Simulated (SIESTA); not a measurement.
**Several settings converged on the (001) slab of VN (cut from a parent of space group no. 225; 8 atoms in the cell)**

```
CELL_PARAMETERS angstrom
      2.94206     0.00000     0.00000
     -2.94206     2.94206     0.00000
      0.00000     0.00000    20.24101
ATOMIC_POSITIONS crystal
  N  0.00000 0.50000 0.44861
  N  0.00000 0.00000 0.34583
  N  0.00000 0.50000 0.65417
  N  0.00000 0.00000 0.55139
  V  0.00000 0.00000 0.44861
  V  0.00000 0.50000 0.34583
  V  0.00000 0.00000 0.65417
  V  0.00000 0.50000 0.55139
```

Base method: GGA PBEsol, numerical atomic orbitals TZP, PseudoDojo PBEsol standard norm-conserving potentials (rewritten from UPF to PSML) (SIESTA 5.4.2).

Base settings: XC.functional = GGA; XC.authors = PBEsol; potentials = PseudoDojo PBEsol standard; PAO.BasisSize = TZP; PAO.EnergyShift = 0.01 Ry; MeshCutoff = 350 Ry; kgrid.MonkhorstPack = 7 7 1; OccupationFunction = MP; OccupationMPOrder = 0; ElectronicTemperature = 0.1 eV.

Core times come from one kind of shared machine, to one figure; runs under 30 s give none.

**The vacuum**

The mesh stays at the base's, so the ladder's end is converged at best in this setting alone.

Only quantities that move along the ladder and can be compared are tabulated; forces are left out, as grid noise moves with the cell.

| vacuum between outermost atoms (Å) | free energy less the last step's (meV/atom) | core time / last (rough) |
|---|---|---|
| 3.0 | -66.70 | 0.9 |
| 5.0 | -17.37 | 0.7 |
| 7.0 | -0.24 | 0.8 |
| 14.0 | -0.07 | 1 |
| 30.0 | 0.00 | 1 |

Smallest vacuum between outermost atoms (Å) that holds the free energy within 5 meV/atom of the last step, with all finer ones: 7.0; the step before is off by 17 meV/atom.

**The k-point mesh**

Only quantities that move along the ladder and can be compared are tabulated.

| kgrid.MonkhorstPack | free energy less the last step's (meV/atom) | largest difference of a force vector from the last step's (eV/Å) | core time / last (rough) |
|---|---|---|---|
| 3 3 1 | 68.66 | 0.680 | 0.3 |
| 5 5 1 | -4.55 | 0.073 | 0.3 |
| 7 7 1 | 0.47 | 0.066 | 0.6 |
| 29 29 1 | 0.00 | 0.000 | 1 |

Coarsest kgrid.MonkhorstPack that holds the forces within 0.02 eV/Å: not settled: the last two steps still differ by 0.066 eV/Å, over half the tolerance, so the ladder does not show it.

Coarsest kgrid.MonkhorstPack that holds the free energy within 1 meV/atom of the last step, with all finer ones: 7 7 1; the step before is off by 4.5 meV/atom.

**The cutoff of the real-space grid**

The mesh stays at the base's, so the ladder's end is converged at best in this setting alone.

Only quantities that move along the ladder and can be compared are tabulated.

| MeshCutoff | free energy less the last step's (meV/atom) | largest difference of a force vector from the last step's (eV/Å) | core time / last (rough) |
|---|---|---|---|
| 175 Ry (204 Ry used) | -2.33 | 0.012 | 0.2 |
| 210 Ry (270 Ry used) | -0.72 | 0.016 | 0.3 |
| 245 Ry (299 Ry used) | -0.77 | 0.009 | 0.5 |
| 350 Ry (409 Ry used) | -0.36 | 0.012 | 0.6 |
| 525 Ry (639 Ry used) | 0.00 | 0.000 | 1 |

Coarsest MeshCutoff that holds the free energy within 2 meV/atom of the last step, with all finer ones: 210 Ry (270 Ry used), at about 0.3 of the last step's time; the step before is off by 2.3 meV/atom.

Coarsest MeshCutoff that holds the forces within 0.01 eV/Å: not settled: the last two steps still differ by 0.012 eV/Å, over half the tolerance, so the ladder does not show it.

On the base run: the starting cell has typed, rounded lattice constants, without a prior relaxation at this level. The slab is cut from that crystal, and its faces are unrelaxed. Its lattice was rescaled by up to half a per cent. Spin polarisation is off, so a magnetic state, if there is one, cannot be reached. Values carry the incompleteness of an atom-centred basis. In the base run, forces exceed 1 eV/Å.
